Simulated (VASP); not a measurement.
Sn: energy against volume

Sn (diamond, Fd-3m, 35.363 Å³/atom and stress up to 0.03 GPa in the relaxed cell, cube axes along x, y and z) under an equal strain ε along all three axes. r2SCAN in VASP (plane waves, PAW), 480 eV, 8×8×8 Γ-centred mesh, Methfessel-Paxton smearing 0.10 eV; ions are relaxed, or left where forces stay under 0.02 eV/Å, within the symmetry of each cell.

Here V stands for volume and E for E less E0.

| volume (Å³/atom) | E less E0 (meV/atom) | pressure (GPa) |
|---|---|---|
| 33.283 | 19.50 | 3.08 |
| 33.795 | 10.90 | 2.22 |
| 34.312 | 4.89 | 1.43 |
| 34.835 | 1.31 | 0.70 |
| 35.363 | 0.00 | 0.03 |
| 35.896 | 0.82 | -0.61 |
| 36.434 | 3.66 | -1.18 |
| 36.978 | 8.38 | -1.71 |
| 37.527 | 14.90 | -2.20 |
| 38.642 | ? | ? |

Question: Using the third-order Birch-Murnaghan form, a cubic in V^(-2/3), estimate the missing E at V = 38.642 from the other rows, showing the fit.

Answer: With u = V^(-2/3) - 0.0929, the rows have u = 0.0037463, 0.0027676, 0.0018042, 0.0008539, -0.0000816, -0.0010027, -0.0019096, -0.0028042, -0.0036851. Least squares gives E = 0.019 + 437.7·u + 1242230·u² + 7636731·u³. Residuals (row less fit): 0.005, -0.007, -0.007, 0.007, 0.008, -0.001, 0.000, -0.012, 0.007; standard error 0.009 (degrees of freedom: 5). Its minimum lies at u = -0.0001765, so V0 = (0.0927235)^(-3/2) = 35.42. There d²E/du² = 2476000 and d³E/du³ = 4.582e7, so B0 = (4/9) × 35.42^(-7/3) × 2476000 × 0.160218 = 42.8 GPa (the last factor turns the table's units into GPa). At the withheld row, u = -0.0054096, so E = 0.019 + 437.7 × (-0.0054096) + 1242230 × (-0.0054096)² + 7636731 × (-0.0054096)³ = 32.795 meV/atom. The calculation gives 32.94 meV/atom, 0.145 meV/atom above the prediction (0.4 % of the range of E in the table). The row lies outside the fitted rows, so this is an extrapolation. From the scatter of the fitted rows alone, a prediction at this place has a standard error of 0.037 meV/atom, so the miss is 3.9 times that.

This level leaves no gap over 0.05 eV at strain -2.00, -1.50, -1.00, -0.50, 0.00, 0.50, 1.00, 1.50, 2.00, 3.00 %. Other structures, which can take over under pressure, weren't tried. The same form fitted to the pressure column gives B0' = 4.9. Sn is here grey tin, stable below 13 °C. Rows are the converged runs of the series near zero and its far end; series whose fitted rows scatter by over a few per cent of the range, as at a crossing or softening among them, aren't shown in this form.
